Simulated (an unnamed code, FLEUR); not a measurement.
A FLEUR input for a self-consistent single point of Hf4AlSi (I422, 6 atoms in the cell) (DFT, PBEsol, all-electron FLAPW (FLEUR), scalar-relativistic valence):

Input of the input generator:

```
scf Hf4AlSi
&input film=f /
-0.6186002319 0.6186002319 0.4844249232
0.6186002319 -0.6186002319 0.4844249232
0.6186002319 0.6186002319 -0.4844249232
10.1711889189
1.0 1.0 1.0

6
72 0.4041400000 0.9041400000 0.8082800000
72 0.9041400000 0.0958600000 0.5000000000
72 0.0958600000 0.5958600000 0.1917200000
72 0.5958600000 0.4041400000 0.5000000000
13 0.5000000000 0.5000000000 -0.0000000000
14 -0.0000000000 -0.0000000000 -0.0000000000

&comp jspins=1 /
&exco xctyp='PBEs' /
&kpt div1=6 div2=6 div3=6 gamma=t /
&end /
```

```xml
<?xml version="1.0" encoding="UTF-8" standalone="no"?>
<fleurInput fleurInputVersion="0.39">
   <comment>
      scf Hf4AlSi                                                                                         
   </comment>
   <calculationSetup>
      <cutoffs Kmax="4.5" Gmax="18.0" GmaxXC="18.0" numbands="0"/>
      <scfLoop itmax="100" minDistance="0.00001" maxIterBroyd="25" imix="Anderson" alpha="0.05" precondParam="0.0" spinf="2.0"/>
      <coreElectrons ctail="T" frcor="F" kcrel="0" coretail_lmax="0"/>
      <xcFunctional name="PBEs" relativisticCorrections="F"/>
      <magnetism jspins="1"/>
      <soc l_soc="F" theta="0.0" phi="0.0" spav="F"/>
      <expertModes spex="0" secvar="F"/>
      <geometryOptimization l_f="T" forcealpha="1.0" forcemix="BFGS" epsdisp="0.00001" epsforce="0.00001"/>
      <ldaU l_linMix="F" mixParam="0.05" spinf="1.0"/>
   </calculationSetup>
   <cell>
      <bzIntegration valenceElectrons="111.0" mode="gauss" fermiSmearingEnergy="0.00367493">
         <kPointListSelection listName="default-1"/>
         <!-- k-points included here -->
         <xi:include xmlns:xi="http://www.w3.org/2001/XInclude" href="kpts.xml"> </xi:include>
      </bzIntegration>
      <!-- symmetry operations included here -->
      <xi:include xmlns:xi="http://www.w3.org/2001/XInclude" href="sym.xml"> </xi:include>
      <bulkLattice scale="1.0">
         <bravaisMatrix>
            <row-1>   -6.2918998239302510     6.2918998239302510     4.9271774108908239</row-1>
            <row-2>    6.2918998239302510    -6.2918998239302510     4.9271774108908239</row-2>
            <row-3>    6.2918998239302510     6.2918998239302510    -4.9271774108908239</row-3>
         </bravaisMatrix>
      </bulkLattice>
   </cell>
   <atomSpecies>
      <species name="Hafnium (Hf)" element="Hf" atomicNumber="72">
         <mtSphere radius="2.50" gridPoints="883" logIncrement="0.015"/>
         <atomicCutoffs lmax="10" lnonsphr="8"/>
         <electronConfig flipSpins="F">
            <coreConfig>(1s1/2) (2s1/2) (2p1/2) (2p3/2) (3s1/2) (3p1/2) (3p3/2) (4s1/2) (3d3/2) (3d5/2) (4p1/2) (4p3/2) (4d3/2) (4d5/2)</coreConfig>
            <valenceConfig>(5s1/2) (5p1/2) (5p3/2) (6s1/2) (4f5/2) (4f7/2) (5d3/2) (5d5/2)</valenceConfig>
            <stateOccupation state="(5d3/2)" spinUp="0.4" spinDown="0.4"/>
            <stateOccupation state="(5d5/2)" spinUp="0.6" spinDown="0.6"/>
         </electronConfig>
         <energyParameters s="6" p="6" d="5" f="5"/>
         <lo type="SCLO" l="0" n="5" eDeriv="0"/>
         <lo type="SCLO" l="1" n="5" eDeriv="0"/>
         <lo type="SCLO" l="3" n="4" eDeriv="0"/>
      </species>
      <species name="Aluminum (Al)" element="Al" atomicNumber="13">
         <mtSphere radius="2.25" gridPoints="793" logIncrement="0.015"/>
         <atomicCutoffs lmax="10" lnonsphr="8"/>
         <electronConfig flipSpins="F">
            <coreConfig>(1s1/2) (2s1/2) (2p1/2) (2p3/2)</coreConfig>
            <valenceConfig>(3s1/2) (3p1/2) (3p3/2)</valenceConfig>
            <stateOccupation state="(3p1/2)" spinUp="0.1666666666667" spinDown="0.1666666666667"/>
            <stateOccupation state="(3p3/2)" spinUp="0.3333333333333" spinDown="0.3333333333333"/>
         </electronConfig>
         <energyParameters s="3" p="3" d="3" f="4"/>
      </species>
      <species name="Silicon (Si)" element="Si" atomicNumber="14">
         <mtSphere radius="2.25" gridPoints="793" logIncrement="0.015"/>
         <atomicCutoffs lmax="10" lnonsphr="8"/>
         <electronConfig flipSpins="F">
            <coreConfig>(1s1/2) (2s1/2) (2p1/2) (2p3/2)</coreConfig>
            <valenceConfig>(3s1/2) (3p1/2) (3p3/2)</valenceConfig>
            <stateOccupation state="(3p1/2)" spinUp="0.3333333333333" spinDown="0.3333333333333"/>
            <stateOccupation state="(3p3/2)" spinUp="0.6666666666667" spinDown="0.6666666666667"/>
         </electronConfig>
         <energyParameters s="3" p="3" d="3" f="4"/>
      </species>
   </atomSpecies>
   <atomGroups>
      <atomGroup species="Hafnium (Hf)">
         <relPos label="                   1">.4041400000 -.0958600000 -.1917200000</relPos>
         <relPos label="                   2">-.0958600000 .0958600000 1.000/2.000</relPos>
         <relPos label="                   3">.0958600000 -.4041400000 .1917200000</relPos>
         <relPos label="                   4">-.4041400000 .4041400000 1.000/2.000</relPos>
         <force calculate="T" relaxXYZ="TTT"/>
      </atomGroup>
      <atomGroup species="Aluminum (Al)">
         <relPos label="                   5">1.000/2.000 1.000/2.000 .0000000000</relPos>
         <force calculate="T" relaxXYZ="TTT"/>
      </atomGroup>
      <atomGroup species="Silicon (Si)">
         <relPos label="                   6">.0000000000 .0000000000 .0000000000</relPos>
         <force calculate="T" relaxXYZ="TTT"/>
      </atomGroup>
   </atomGroups>
   <output dos="F" band="F" slice="F">
      <checks vchk="F" cdinf="F"/>
      <bandDOS minEnergy="-.5*Htr" maxEnergy="0.5*Htr" sigma="0.015" storeEVData="T"/>
      <vacuumDOS vacdos="F" integ="F" star="F" nstars="0" locx1="0.0" locy1="0.0" locx2="0.0" locy2="0.0" nstm="0" tworkf="0.0"/>
      <unfoldingBand unfoldBand="F" supercellX="1" supercellY="1" supercellZ="1"/>
      <plotting iplot="0" polar="F">
         <plot TwoD="T" vec1="  1.0  0.0  0.0" vec2="  0.0  1.0  0.0" vec3="  0.0  0.0  1.0" zero="  0.0  0.0  0.0" file="plot"/>
      </plotting>
      <chargeDensitySlicing numkpt="0" minEigenval="0.0" maxEigenval="0.0" nnne="0" pallst="F"/>
      <specialOutput eonly="F"/>
      <magneticCircularDichroism mcd="F" energyLo="-10.0" energyUp="0.0"/>
   </output>
  <!-- We include the file relax.xml here to enable relaxations (see documentation) -->
  <xi:include xmlns:xi="http://www.w3.org/2001/XInclude" href="relax.xml"> <xi:fallback/> </xi:include>
</fleurInput>
```

### Question
Give the unnamed-code input for the same structure, mesh, smearing and functional.

### Answer
This is the input that was run; spellings and numerical settings could be chosen otherwise.

Unnamed-code input:
```yaml
crystal:
  lattice:
    - [-3.32953000, 3.32953000, 2.60735000]
    - [3.32953000, -3.32953000, 2.60735000]
    - [3.32953000, 3.32953000, -2.60735000]
  atoms:
    - { symbol: Hf, position_ang: [4.35595751, 1.02642751, 1.30367500] }
    - { symbol: Hf, position_ang: [-1.02642751, 4.35595751, 1.30367500] }
    - { symbol: Hf, position_ang: [2.30310249, -1.02642751, 1.30367500] }
    - { symbol: Hf, position_ang: [1.02642751, 2.30310249, 1.30367500] }
    - { symbol: Al, position_ang: [0.00000000, 0.00000000, 2.60735000] }
    - { symbol: Si, position_ang: [0.00000000, 0.00000000, 0.00000000] }
kpoints:
  mp_grid: { grid: [6, 6, 6] }
hamiltonian:
  xc: pbesol
  pseudopotentials: { paw: { folder: ./paw }, kind: paw }
scf:
  occupations: { method: gaussian, width: 0.1 }
output:
  forces: true
  eigenvalues: true
  stress: true
```

Basis, cutoffs, solver keys and any potentials are the target program's own. This input uses DFT, PBEsol, plane waves, PAW files made with PBE.

The starting cell comes from a database of computed structures (which also holds hypothetical and non-ambient phases and stackings), without a prior relaxation at this level.
